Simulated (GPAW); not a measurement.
Worked example: self-consistent single point of AlTlF4 (P4/mmm, 6 atoms in the cell) in GPAW.

Level of theory: LDA (Perdew-Wang 92), GPAW PAW datasets LDA (gpaw-data 1.0.1) (plane waves; GPAW).

```
CELL_PARAMETERS angstrom
      3.63601     0.00000     0.00000
      0.00000     3.63601     0.00000
      0.00000     0.00000     6.30565
ATOMIC_POSITIONS crystal
  Al 0.00000 0.00000 0.00000
  Tl 0.50000 0.50000 0.50000
  F  0.00000 0.00000 0.71859
  F  0.00000 0.00000 0.28141
  F  0.50000 0.00000 0.00000
  F  0.00000 0.50000 0.00000
```

Reference input (self-consistent single point, DFT LDA (Perdew-Wang 92), plane waves, GPAW PAW datasets LDA (gpaw-data 1.0.1)): mode = pw; ecut = 950 eV; xc = LDA; kpts = 9 9 5; mesh shift (steps) = 0 0 0; occupations.name = fixed-uniform; nbands = -4; convergence.forces = 0.001 eV/Å; convergence.bands = -2; symmetry.symmorphic = false; symmetry.tolerance = 0.0005; maxiter = 150. This run's input differs from it in these lines:

```diff
@@ -18,3 +18,3 @@
             xc='LDA',
-            kpts=(9, 9, 5),
+            kpts={'size': (4, 4, 3), 'gamma': True},
             occupations={'name': 'fixed-uniform'},
```

Log, with long lists cut:

```
     iter     time        total  log10-change:
                         energy   eigst   dens  force
iter:   1 --:--:--   -37.256107   -0.13
iter:   2 --:--:--   -36.664751   -1.29  -1.13
iter:   3 --:--:--   -34.932011   -0.21  -1.18
iter:   4 --:--:--   -34.909557   -0.54  -1.44
iter:   5 --:--:--   -35.081432   -0.55  -1.56
iter:   6 --:--:--   -34.803424   -1.18  -1.73
iter:   7 --:--:--   -35.101258   -0.58  -2.29
iter:   8 --:--:--   -34.801091   -0.73  -1.70
iter:   9 --:--:--   -34.788548   -2.99  -2.47
iter:  10 --:--:--   -34.789436c  -3.48  -2.91
iter:  11 --:--:--   -34.792992c  -3.08  -2.81
   [... lines left out ...]
iter:  20 --:--:--   -34.787994c  -5.07  -3.89
iter:  21 --:--:--   -34.787995c  -7.08  -4.25c
iter:  22 --:--:--   -34.787994c  -6.58  -4.29c
iter:  23 --:--:--   -34.787994c  -7.71c -4.37c
iter:  24 --:--:--   -34.787995c  -6.35  -4.39c
iter:  25 --:--:--   -34.787993c  -6.17  -4.39c
iter:  26 --:--:--   -34.787993c  -8.49c -4.64c -2.22
iter:  27 --:--:--   -34.787994c  -6.84  -4.68c
iter:  28 --:--:--   -34.787993c  -6.53  -4.60c
iter:  29 --:--:--   -34.787993c  -7.91c -5.02c -2.46
iter:  30 --:--:--   -34.787993c  -6.99  -5.08c
iter:  31 --:--:--   -34.787993c  -8.09c -5.22c -2.92
iter:  32 --:--:--   -34.787993c  -8.45c -5.88c -4.18c
Converged after 32 iterations.

Dipole moment: (-0.000000, -0.000000, -0.000000) |e|*Ang

Energy contributions relative to reference atoms: (reference = -567122.093994)

Kinetic:        +37.002217
Potential:      -35.685095
External:        +0.000000
XC:             -36.074410
Entropy (-ST):   +0.000000
Local:           -0.030706
SIC:             +0.000000
--------------------------
Free energy:    -34.787993
Extrapolated:   -34.787993

Showing only first 2 kpts
 Kpt  Band  Eigenvalues  Occupancy
  0    20     -0.28677    2.00000
  0    21     -0.28677    2.00000
  0    22      6.84295    0.00000
  0    23      9.66661    0.00000

  1    20     -0.03657    2.00000
  1    21      0.42912    2.00000
  1    22      6.01059    0.00000
  1    23     10.71879    0.00000

Fermi level: 3.69312

Gap: 4.055 eV
Transition (v -> c):
   [... lines left out ...]
Direct gap: 4.151 eV
   [... lines left out ...]
  0 Al    0.00000    0.00000    0.00000
  1 Tl    0.00000    0.00000    0.00000
  2 F     0.00000    0.00000   -0.13052
  3 F     0.00000    0.00000    0.13052
  4 F     0.00000    0.00000    0.00000
  5 F     0.00000    0.00000    0.00000

Stress tensor:
     0.023231     0.000000     0.000000
     0.000000     0.023231     0.000000
     0.000000     0.000000     0.019708
Stress (GPa, Voigt): [3.722  3.722  3.1576 0.     0.     0.    ]
```

The run converged in 32 iterations. GPAW prints stress with tension positive. Against the reference run the free energy hardly moves (within 1 meV/atom), the largest force stays at 0.131 eV/Å and the gap on the mesh goes from 4.232 to 4.055 eV. The lower gap is the closer one here, though its mesh is coarser: the 4 4 3 mesh holds the zone-boundary point (0.5, 0, 0), where its lowest conduction state lies, and the 9 9 5 mesh misses that point.

The starting cell comes from a database of computed structures (which also holds hypothetical and non-ambient phases and stackings), without a prior relaxation at this level. Spin-orbit coupling is off.

Cost on one core of a shared machine: roughly 50 s.
